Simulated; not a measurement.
The reference is C in the diamond structure (space group Fd-3m, No. 227; a = 3.554 Å).

Now apply this change: a negative pressure, −2 GPa.

Levels (PAW): PBEsol (420 eV, no SOC); PBEsol+SOC (420 eV, spin-orbit coupling included).

The geometry is relaxed with PBEsol.

| Property | Value |
|---|---|
| PBEsol valence-band top at Γ | 0.00, 0.00, 0.00 eV |
| PBEsol band gap | 4.02 eV |
| PBEsol smallest direct gap | 5.56 eV |

Question: What does PBEsol+SOC give at this geometry for the valence-band top at Γ, band gap and smallest direct gap?

Answer: The valence-band top at Γ (three highest Kramers pairs, from the VBM) goes from 0.00, 0.00, 0.00 eV to 0.00, 0.00, -0.01 eV; the band gap is still 4.02 eV; the smallest direct gap drops by 0.01 eV to 5.55 eV. The threefold valence maximum splits by Δso ≈ 13 meV.

Single points use the geometry relaxed with PBEsol. Differences between runs with and without spin-orbit coupling are approximate. Load acts through the strain it causes; cell and atoms are relaxed under it. No phonon test of stability was made.
